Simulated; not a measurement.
Base system: NbN in the rock salt structure (space group Fm-3m, No. 225; relaxed with 0.1 eV smearing).

```
CELL_PARAMETERS angstrom
      0.00000     2.20594     2.20594
      2.20594     0.00000     2.20594
      2.20594     2.20594     0.00000
ATOMIC_POSITIONS crystal
  N  0.00000 0.00000 0.00000
  Nb 0.50000 0.50000 0.50000
```

Cartesian axes are those of the cell as printed.

Method: r2SCAN/PAW, spin-orbit coupling left out.

One thing is altered: uniaxial strain ε_yy = −3.38 %, all other strain components held at zero, atoms relaxed at fixed cell.

Problem. Estimate the effect on the energy relative to the base and stress.

Solution. The energy goes up by 30 meV/atom; the stress (xx, yy, zz, yz, xz, xy; compression positive) amounts to (5.2, 28.3, 5.2, 0.0, 0.0, 0.0) GPa.

Relaxations keep the symmetry of their start, so a distortion to a lower symmetry or another phase is not found.
